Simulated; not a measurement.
Here is the system:

Host crystal: monolayer 1H MoS2, with a band gap (PBE, scalar-relativistic without spin-orbit coupling).

End structure of Ti on monolayer 1H MoS2, one in a 3x3 cell, started at the site 'hollow S-S-S':

```xyz
28
Lattice="9.5540 0.0000 0.0000 -4.7770 8.2740 0.0000 0.0000 0.0000 22.5000" Properties=species:S:1:pos:R:3 pbc="T T T"
Mo    -0.0018     1.8199    11.2827
Mo    -1.5950     4.5968    11.2501
Mo    -3.2028     7.3651    11.2831
Mo     3.2115     1.8560    11.2418
Mo     1.5923     4.5967    11.2500
Mo    -0.0015     7.3569    11.2501
Mo     6.3395     1.8559    11.2411
Mo     4.7754     4.5647    11.2418
Mo     3.2000     7.3655    11.2827
S      1.7261     0.9979    12.9507
S     -0.0014     3.6874    12.8137
S     -1.5856     6.4314    12.8138
S      4.7759     0.9180    12.8112
S      3.1809     3.6795    12.8115
S      1.5829     6.4315    12.8137
S      7.8261     0.9976    12.9490
S      6.3699     3.6789    12.8112
S      4.7759     6.2802    12.9507
S      1.5851     0.9168     9.7306
S     -0.0014     3.6539     9.7058
S     -1.6148     6.4483     9.7060
S      4.7753     0.9082     9.6723
S      3.1728     3.6842     9.6724
S      1.6119     6.4482     9.7058
S      7.9658     0.9169     9.7299
S      6.3781     3.6843     9.6723
S      4.7756     6.4428     9.7306
Ti    -0.0010     0.0006    13.8700
```

Model: 28-atom slab, 2x2x1 mesh, Fermi-Dirac 0.01 eV, dipole correction, 1 atoms held, the rest relaxed; held to the part of the start's symmetry that mesh and held atoms allow; spin-polarised, no spin-orbit, no U, no dispersion correction. The starting moment vanished. At the end it is bonded to 3 Mo + 3 S. In PBE it is, or lies within 0.03 eV of, the lowest of the starts that converged.

A negative adsorption energy means that the adsorbate is more stable on the surface than in its reference.

**Question.** Predict the change of the step from the bottom to the top vacuum level, against the clean slab from PBE.

**Answer.** -1.10 eV

**Question.** Predict the adsorption energy against an atom of hcp Ti from PBE.

**Answer.** 2.65 eV
